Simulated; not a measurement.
# Response to strain in SrTiO3

Base system: SrTiO$_{3}$ in the cubic perovskite structure (space group Pm-3m, No. 221; a = 3.8911 Å). Axes: x, y, z lie along the cube axes.

Strains are applied to the cell and any free atomic positions relax.

Computed with PBEsol (PAW; 420 eV plane waves; no spin-orbit coupling).

| variant | shortest interatomic distance | smallest direct gap |
|---|---|---|
| base | 1.946 Å | 2.19 eV |
| uniaxial strain ε_zz = −3.00 % | 1.887 Å | 2.16 eV |
| uniaxial strain ε_zz = −2.40 % | 1.899 Å | 2.17 eV |
| uniaxial strain ε_zz = −1.80 % | 1.911 Å | 2.18 eV |
| uniaxial strain ε_zz = −1.20 % | 1.922 Å | 2.18 eV |
| uniaxial strain ε_zz = −0.60 % | 1.934 Å | 2.19 eV |

Under compression along z, the shortest distance is the Ti–O bond along z. Symmetry fixes it at half the cell length along z, so it shrinks in proportion to the strain.

 

Stability against distortions was not tested. The final runs are not spin-polarised. Many cubic perovskites are stable only at high temperature; tilts and polar distortions were not tested.
